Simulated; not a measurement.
Defect: interstitial H in chalcopyrite CuInS2, charge state +1. The step: several atoms move together, H the farthest; the atom moves 1.74 Å along (-0.23, 0.21, -0.01) of the unit cell; the moving atom starts with neighbours Cu at 1.98; S at 1.40 Å and ends with S at 1.36 Å. A PBE band (plane-wave PAW, one k-point at (0.250, 0.250, 0.250), 64 host sites, 77 SCF runs with any check of the saddle's order, static, no finite-size correction) gives a forward barrier of 0.61 eV. The saddle point's order was not checked. The charge state is imposed; whether it is stable for some Fermi level was not computed. Sites that were not tried may lie lower.

Single points at the band's start and saddle point can refine it. Rough cost of one point, in units of the band's mean SCF on the same machine:

```csv
Level,Cost of one point
"PBE, a 2×2×2 k-point mesh shifted by half a step",about 3
"r2SCAN at 500 eV, one k-point at (0.250, 0.250, 0.250)",about 2
```

Which of these move the barrier by more than 0.1 eV, and how far does each move it?

Not one does. PBE, a 2×2×2 k-point mesh shifted by half a step: +0.01 eV; r2SCAN at 500 eV, one k-point at (0.250, 0.250, 0.250): +0.04 eV. Each functional is compared with PBE at the same k-points.

The program is a code for electronic structure.
